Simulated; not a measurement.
## PBE-D3(BJ) against r2SCAN+rVV10: Bi, Bi → Co

The parent structure is Bi in the A7 type structure (space group R-3m, No. 166; a = 4.533 Å, c = 11.654 Å (hexagonal axes)).

(Cell as relaxed with PBE-D3(BJ).)

Levels (PAW): PBE-D3(BJ) (420 eV, no spin-orbit coupling); r2SCAN+rVV10 (500 eV, scalar-relativistic without spin-orbit coupling).

Each level relaxes its own structure.

```tsv
base	PBE-D3(BJ)	r2SCAN+rVV10
volume per atom	34.57 Å³	35.48 Å³
lattice parameter a	8.567 bohr	8.543 bohr
band gap	zero	zero
```

The change: every Bi is replaced by Co, then cell and atoms are relaxed.

```json
[
 {"quantity": "largest site moment", "PBE-D3(BJ)": "1.69 μB", "r2SCAN+rVV10": "[?]"},
 {"quantity": "magnetic state", "PBE-D3(BJ)": "ferromagnetic", "r2SCAN+rVV10": "[?]"},
 {"quantity": "shortest interatomic distance", "PBE-D3(BJ)": "4.658 bohr", "r2SCAN+rVV10": "[?]"},
 {"quantity": "space group", "PBE-D3(BJ)": "Fm-3m (No. 225)", "r2SCAN+rVV10": "[?]"}
]
```

**Question.** Given the PBE-D3(BJ) results, estimate those of r2SCAN+rVV10.

**Answer.** 
- largest site moment, r2SCAN+rVV10: 1.95 μB
- magnetic state, r2SCAN+rVV10: ferromagnetic
- shortest interatomic distance, r2SCAN+rVV10: 4.679 bohr
- space group, r2SCAN+rVV10: Fm-3m (No. 225)

PBE-D3(BJ)'s largest site moment lies 0.26 μB below r2SCAN+rVV10's; PBE-D3(BJ)'s shortest interatomic distance lies 0.0204 bohr below r2SCAN+rVV10's (0.4 %); the two agree on the magnetic state and space group. Neither level is exact; r2SCAN+rVV10 is the comparison here, not a measurement.

The magnetic state is the one reached from the starting moments; the real material's order can differ, and small cells can't hold many antiferromagnetic ones. With Bi present, leaving out spin-orbit coupling can change the band edges. Stability against distortions was not tested. This is not the structure that Co has at room temperature and ambient pressure.
